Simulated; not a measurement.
How the band gap of ZrSe₂ (model structure, from the 3R-MoS2 type, R3m, No. 160) moves with the method

No measured value is used here.

```csv
level (code),value (eV)
LDA,0.00
PBE+SOC,0.00
PBEsol+SOC,0.00
HSE06,(withheld)
```

**Question.** Fill in the missing entries.

**Answer.** 
- HSE06, value (eV): 0.30

Computed values are for a static lattice. Spin–orbit coupling is included only where a level's name says +SOC; with heavier elements it mostly lowers gaps and can invert bands. A gap of zero means that the bands touch or overlap; how far they overlap is not shown.  HSE06: PBE has no gap here, and a hybrid on a coarse mesh can open a false one. Values are at the PBE-D3(BJ) cell. Cutoffs and k meshes differ between the levels. The program's density-functional and Hartree–Fock values are scalar-relativistic unless marked +SOC, with PAW data made under PBE.

A model structure was made by putting elements into a prototype or built by hand; it is no filed structure, need not be a known phase, and can be a saddle point held by its symmetry.
